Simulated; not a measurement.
YN (Fm-3m), HSE06, rigid bands: band gap 1.05 eV, N_c = 1.36e19 cm⁻³ and N_v = 3.46e19 cm⁻³ at 300 K, conductivity masses of 0.235 mₑ (electrons) and 0.485 mₑ (holes). Take k_BT = 0.02585 eV.

Question: Find the intrinsic carrier density and the intrinsic Fermi level.

Answer: n_i = √(N_c N_v) exp(−E_g/2k_BT) = 2.17e19 × exp(−20.31) = 3.3e10 cm⁻³. The level lies (k_BT/2) ln(N_v/N_c) = 12 meV from mid-gap (positive towards the conduction band). Each 0.1 eV added to the gap lowers n_i by a factor of 6.9.

Question: What thermal injection velocity √(2k_BT/πm) limits a ballistic channel?

Answer: 1.11e7 cm/s for electrons and 7.73e6 cm/s for holes, a ratio of √(m_h/m_e) = 1.44, for dilute carriers.

Question: A film of it is 8 nm thick. Estimate the confinement energies in an infinite well.

Answer: ħ²π²/(2m t²) = 0.376 eV·nm²/(m/mₑ × t²) gives 25.0 meV for electrons and 12.1 meV for holes, so the gap would widen to about 1.09 eV. Finite barriers and nonparabolic bands lower this, and with several valleys or bands the heaviest mass along the normal sets the lowest level, not this average.

Rigid, parabolic bands with the computed gap; masses take one relaxation time for all states. Spin-orbit coupling is left out; where it splits the top of the valence band, N_v and the p-type Seebeck coefficient come out somewhat high without it. Geometry: cell and atoms relaxed with PBEsol.
